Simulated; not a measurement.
System: rutile OsO2. Method: r²SCAN+rVV10 (PAW).

Run with plane-wave cutoff 560 eV, 12×12×18 k mesh (along the axes of the cell as run), Fermi–Dirac smearing 0.05 eV, no spin polarisation, scalar-relativistic PAW data made under PBE.

Shape and atoms are relaxed at each volume.

Pressure at four volumes; x = ln(V/10.543 Å³). One pressure is withheld.

```json
[
 {"V (Å³/atom)": "10.121", "x": "-0.0408", "P (GPa)": "13.89"},
 {"V (Å³/atom)": "10.543", "x": "0.0000", "P (GPa)": "0.00"},
 {"V (Å³/atom)": "10.754", "x": "0.0198", "P (GPa)": "-5.89"},
 {"V (Å³/atom)": "10.965", "x": "0.0392", "P (GPa)": "?"}
]
```

Pass a parabola P(x) through the three rows shown, estimate the bulk modulus and its pressure derivative near zero pressure, and predict the withheld pressure.

Slopes between the rows: (0.00 − (13.89))/(0.0000 − (-0.0408)) = -340.44 and (-5.89 − (0.00))/(0.0198 − (0.0000)) = -297.47 GPa. Their difference over the span 0.0606 is c = 42.97/0.0606 = 709.1 GPa, so P(x) = 13.89 + (-340.44)(x − (-0.0408)) + 709.1 (x − (-0.0408))(x − (0.0000)). At the middle row B = −dP/dx = −[-340.44 + 709.1 × 0.0408] = 311.5 GPa, and B′ = dB/dP = 2c/B = 4.6. At x = 0.0392 the parabola gives -11.12 GPa; the run gives -11.17 GPa. The Birch–Murnaghan fit to the energies at all volumes has B0 = 311 GPa and B′ = 4.5.

Note: the run has no spin polarisation, so it can have missed a magnetic state; the bulk modulus comes from volumes at which shape and atoms were relaxed; functionals without U or exact exchange can leave correlated insulators metallic, so the missing gap need not be real.

Spin–orbit coupling is not included; it can open a gap where bands touch, and shift volumes and moduli.
